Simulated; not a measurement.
Consider ZrSiO4 (space group I4_1/amd, No. 141).

```yaml
crystal:
  lattice:
    - [-3.31189, 3.31189, 2.99432]
    - [3.31189, -3.31189, 2.99432]
    - [3.31189, 3.31189, -2.99432]
  atoms:
    - { symbol: O, position: [0.13688, 0.32090, 0.81597] }
    - { symbol: O, position: [0.61312, 0.92910, 0.68403] }
    - { symbol: O, position: [0.24507, 0.92910, 0.31597] }
    - { symbol: O, position: [0.50493, 0.32090, 0.18403] }
    - { symbol: O, position: [0.67910, 0.86312, 0.18403] }
    - { symbol: O, position: [0.07090, 0.75493, 0.68403] }
    - { symbol: O, position: [0.07090, 0.38688, 0.31597] }
    - { symbol: O, position: [0.67910, 0.49507, 0.81597] }
    - { symbol: Si, position: [0.50000, 0.50000, 0.00000] }
    - { symbol: Si, position: [0.25000, 0.75000, 0.50000] }
    - { symbol: Zr, position: [0.75000, 0.25000, 0.50000] }
    - { symbol: Zr, position: [0.00000, 0.00000, 0.00000] }
```

The values are results of DFT with r2SCAN, PAW potentials and a 500 eV plane-wave cutoff, no spin-orbit coupling, not measurements.

For the base:

| Quantity | Result |
|---|---|
| c/a ratio | 0.904 |
| Band gap | 5.25 eV |
| Smallest direct gap | 5.46 eV |

The change: a hydrostatic pressure of 3 GPa.

**Question.** What happens to the valence-band top at Γ, c/a ratio, band gap and smallest direct gap?

**Answer.** The valence-band top at Γ (three highest levels, from the VBM) comes out as 0.00, -0.55, -0.55 eV; the c/a ratio goes up by 0.002, from 0.904 to 0.906; the band gap increases by 0.08 eV to 5.33 eV; the smallest direct gap rises by 0.10 eV (5.46 eV → 5.56 eV).

Load acts through the strain it causes; cell and atoms are relaxed under it. Whether these cells are dynamically stable was not tested.
